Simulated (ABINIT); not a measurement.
**Converging the plane-wave cutoff: NiSi₂ (I4mm, 3 atoms in the cell)**

```xyz
3
Lattice="0.0000 2.6969 2.6969 2.6969 0.0000 2.6969 2.6969 2.6969 0.0000" Properties=species:S:1:pos:R:3 pbc="T T T"
Si     1.3484     1.3484     1.3484
Si     4.0453     4.0453     4.0453
Ni     0.0000     0.0000     0.0500
```

Level of theory: PBE, norm-conserving pseudopotentials (PseudoDojo nc-sr-05 PBE standard) (plane waves; ABINIT 10.0.3).

Base settings: pseudos = [Si.upf, Ni.upf]; ecut = 49 Ha; occopt = 7; tsmear = 0.1 eV; ngkpt = 4 4 4; nshiftk = 1; shiftk = 0 0 0; potentials = PseudoDojo nc-sr-05 PBE standard; nband = 18; kptopt = 1.

The second cell is the first with its lattice scaled by 0.98.

The mesh stays at the base's, so the ladder's end is converged at best in this setting alone.

Only quantities that move along the ladder and can be compared are tabulated.

The count of work is k-points × plane waves × bands × iterations; it is no time. 

The starting cell has typed, rounded lattice constants, without a prior relaxation at this level. Its lattice was rescaled by up to half a per cent. One atom was moved a little off its site on purpose. Spin polarisation is off. In the base run, with a pressure of about 6 GPa the cell is away from its equilibrium volume at this level. Without a gap this mesh is coarse (it stands for a supercell whose shortest vector is 15 Å).

```csv
ecut,free energy less the last step's (meV/atom),energy of the compressed cell less the first (meV/atom),pressure (GPa),largest difference of a force vector from the last step's (eV/Å),count of work / last
17 Ha,40008.96,168.79,-1074.97,0.119,0.046
20 Ha,21960.80,-13.93,-761.77,0.056,0.067
22 Ha,14142.72,76.21,-578.49,0.057,0.073
24 Ha,8860.26,10.00,-424.75,0.035,0.072
27 Ha,4080.82,53.64,-245.99,0.031,0.092
29 Ha,2287.45,9.69,-159.11,0.020,0.11
34 Ha,420.73,50.28,-38.55,0.007,0.13
39 Ha,49.48,53.11,-1.92,0.000,0.17
44 Ha,3.56,50.74,4.96,0.000,0.19
49 Ha,0.83,50.74,5.66,0.000,0.24
54 Ha,0.74,50.73,5.65,0.000,0.31
59 Ha,0.60,50.73,5.65,0.000,0.34
66 Ha,0.50,50.72,5.66,0.000,0.42
74 Ha,0.44,50.72,5.66,0.000,0.47
86 Ha,0.24,50.71,5.65,0.000,0.59
98 Ha,0.10,50.70,5.65,0.000,0.76
118 Ha,0.00,50.70,5.65,0.000,1.0
```

Coarsest ecut that holds the energy of the compressed cell less the first within 0.2 meV/atom of the last step, with all finer ones: 44 Ha, at 0.19 of the last step's count of work; the step before is off by 2.4 meV/atom.

Coarsest ecut that holds the forces within 0.01 eV/Å of the last step, with all finer ones: 34 Ha, at 0.13 of the last step's count of work; the step before is off by 0.020 eV/Å.

Coarsest ecut that holds the pressure within 0.1 GPa of the last step, with all finer ones: 49 Ha, at 0.24 of the last step's count of work; the step before is off by 0.69 GPa.

The energy difference between the two cells stays within 1 meV/atom of the last step's from 44 Ha on, the total only from 49 Ha on: much of the error is common to both cells and cancels.

At the lowest cutoff the pressure lies 1080 GPa under the last step's, the usual sign of Pulay stress in an incomplete plane-wave basis.
